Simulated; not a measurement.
Start of a relaxation of (MgS)6/(ZnSe)6 zinc blende (001) superlattice on Ge +2.0% (MgS held in this type, which need not be the stable form):

```
CELL_PARAMETERS angstrom
      4.15920     0.00000     0.00000
      0.00000     4.15920     0.00000
      0.00000     0.00000    33.61351
ATOMIC_POSITIONS crystal
  Mg 0.00000 0.00000 0.00000
  S  0.50000 0.00000 0.04141
  Mg 0.50000 0.50000 0.08283
  S  0.00000 0.50000 0.12424
  Mg 0.00000 0.00000 0.16566
  S  0.50000 0.00000 0.20707
  Mg 0.50000 0.50000 0.24849
  S  0.00000 0.50000 0.28990
  Mg 0.00000 0.00000 0.33131
  S  0.50000 0.00000 0.37273
  Mg 0.50000 0.50000 0.41414
  S  0.00000 0.50000 0.45556
  Zn 0.00000 0.00000 0.49722
  Se 0.50000 0.00000 0.53914
  Zn 0.50000 0.50000 0.58106
  Se 0.00000 0.50000 0.62298
  Zn 0.00000 0.00000 0.66490
  Se 0.50000 0.00000 0.70682
  Zn 0.50000 0.50000 0.74874
  Se 0.00000 0.50000 0.79066
  Zn 0.00000 0.00000 0.83258
  Se 0.50000 0.00000 0.87450
  Zn 0.50000 0.50000 0.91641
  Se 0.00000 0.50000 0.95833
```

Method: PBE (plane waves to 420 eV, PAW). Scalar-relativistic, without spin–orbit coupling. Its k-point mesh 6×6×1, Fermi–Dirac width 0.01 eV.

Held fixed: cell quantities a, b, angles; free forces relaxed under 0.02 eV/Å.

**Question.** What does it relax into, and how much energy is released?

**Answer.** The energy falls by 0.131 eV, and the end has space group Pmm2, which the start had and the run cannot lower.

```
CELL_PARAMETERS angstrom
      4.15920     0.00000     0.00000
      0.00000     4.15920     0.00000
      0.00000     0.00000    32.97129
ATOMIC_POSITIONS crystal
  Mg 0.00000 0.00000 0.00355
  S  0.50000 0.00000 0.04489
  Mg 0.50000 0.50000 0.08619
  S  0.00000 0.50000 0.12725
  Mg 0.00000 0.00000 0.16846
  S  0.50000 0.00000 0.20955
  Mg 0.50000 0.50000 0.25077
  S  0.00000 0.50000 0.29187
  Mg 0.00000 0.00000 0.33309
  S  0.50000 0.00000 0.37418
  Mg 0.50000 0.50000 0.41534
  S  0.00000 0.50000 0.45631
  Zn 0.00000 0.00000 0.49387
  Se 0.50000 0.00000 0.53584
  Zn 0.50000 0.50000 0.57793
  Se 0.00000 0.50000 0.62004
  Zn 0.00000 0.00000 0.66222
  Se 0.50000 0.00000 0.70431
  Zn 0.50000 0.50000 0.74649
  Se 0.00000 0.50000 0.78859
  Zn 0.00000 0.00000 0.83079
  Se 0.50000 0.00000 0.87287
  Zn 0.50000 0.50000 0.91509
  Se 0.00000 0.50000 0.95716
```
